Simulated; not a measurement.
## NaMgF3 under a change: pressure 75 GPa

Start from NaMgF$_{3}$ in the cubic perovskite structure (space group Pm-3m, No. 221; a = 3.955 Å; a cell from a computed database, its experimental status unchecked).

It is then changed as follows: cell and atoms relaxed at a pressure of 75 GPa.

Level of theory: PBE/PAW, spin-orbit coupling left out. Settings: 8×8×8 k-points, 0.05 eV Fermi–Dirac smearing.

The volume per atom falls by 4.31 Å³ to 8.06 Å³ and the band gap goes up by 2.40 eV, from 5.92 eV to 8.32 eV (an upper bound: an edge found on the path is not a true extremum; the changed cell).

Load acts through the strain it causes; cell and atoms are relaxed under it. No phonon test of stability was made. Competing high-pressure phases were not computed. Many cubic perovskites are stable only at high temperature; tilts and polar distortions were not tested.
